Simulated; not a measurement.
# What 1 layer does to Os

The parent structure is Os in the hcp (Mg type) structure (space group P6_3/mmc, No. 194; a = 2.738 Å, c = 4.316 Å). Axes: x lies along a and z along c of the hexagonal cell.

One thing is altered: a free-standing slab of 1 layer (1 atom, 1 a layer) is cut normal to the z axis, with 15 Å of vacuum and the in-plane cell held at bulk; forces were under the threshold from the start, so the atoms kept their bulk positions.

Computed with r2SCAN (PAW, no spin-orbit coupling). Settings: 19×19×1 k-points, 0.05 eV Fermi–Dirac smearing, for the changed cell.

| quantity | base | changed | shift |
|---|---|---|---|
| layer's space group (with vacuum) | – | P6/mmm (No. 191) | – |
| shortest interatomic distance | 2.675 Å | 2.738 Å | +0.063 Å |
| band gap | zero | zero | – |

Final structure:

```
Os
1.0
    2.73835     0.00000     0.00000
    1.36917     2.37148     0.00000
    0.00000     0.00000    15.00000
Os
1
Direct
  0.66667   0.66667   0.50000
```

Stability against distortions was not tested. All final runs are without spin polarisation.
